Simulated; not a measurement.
Data:

```
CELL_PARAMETERS angstrom
      4.62946     1.53647     1.53647
      1.53647     4.62946     1.53647
      1.53647     1.53647     4.62946
ATOMIC_POSITIONS crystal
  Tl 0.00000 0.00000 0.00000
  Br 0.50000 0.50000 0.50000
```

All values below come from r2SCAN+D4 with spin-orbit coupling, rigid bands (plane waves, PAW). Condition of this run: uniaxial stress along [111] of -2 GPa (compression positive) (the target of the relaxation). Cell: cell and atoms relaxed with r2SCAN+d4, then loaded as said. The structure is a rocksalt-like one stretched along [111], not the CsCl type that TlBr takes at ambient conditions.

Q: Predict the electron conductivity mass (n e² τ/σ_xx) of dilute electrons at 300 K, from the diagonal element along Cartesian x.

A: 0.33 mₑ.

Q: What conductivity effective mass do dilute holes have at 300 K, likewise from σ_xx?

A: 0.44 mₑ.

Q: And the band gap?

A: 1.52 eV at this level; semilocal functionals usually fall short of the measured gap.

Both masses depend on direction: they are lighter along [111] and heavier across it. Rigid bands, one relaxation time for all states, no polarons. Geometry: cell and atoms relaxed with r2SCAN+D4.
